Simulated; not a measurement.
ZrS2, response to strain

Take ZrS2 in the CdI2 type structure (space group P-3m1, No. 164; a = 3.635 Å, c = 5.720 Å; layered, stacked along the Cartesian z axis) as the base. Axes: x lies along a and z along c of the hexagonal cell.

Strains are applied to the cell and any free atomic positions relax; under biaxial strain the out-of-plane vector relaxes too.

Computed with Kohn–Sham DFT with the PBE-D3(BJ) functional, run with PAW and 420 eV plane waves, scalar-relativistic without spin-orbit coupling.

Candidates:
(a) biaxial strain +3.00 %, plane normal [001], relaxed out of plane
(b) biaxial strain +1.00 %, plane normal [001], relaxed out of plane
(c) biaxial strain +0.50 %, plane normal [001], relaxed out of plane
(d) biaxial strain −1.00 %, plane normal [001], relaxed out of plane

Notes on the quantities. in-plane stress: mean in-plane stress (compression positive).

**Question.** Order them by in-plane stress, lowest first, and estimate each stress in GPa.

**Answer.** (a) biaxial strain +3.00 %, plane normal [001], relaxed out of plane (-4.3 GPa), (b) biaxial strain +1.00 %, plane normal [001], relaxed out of plane (-1.5 GPa), (c) biaxial strain +0.50 %, plane normal [001], relaxed out of plane (-0.8 GPa), (d) biaxial strain −1.00 %, plane normal [001], relaxed out of plane (+1.7 GPa)

No phonon test of stability was made.
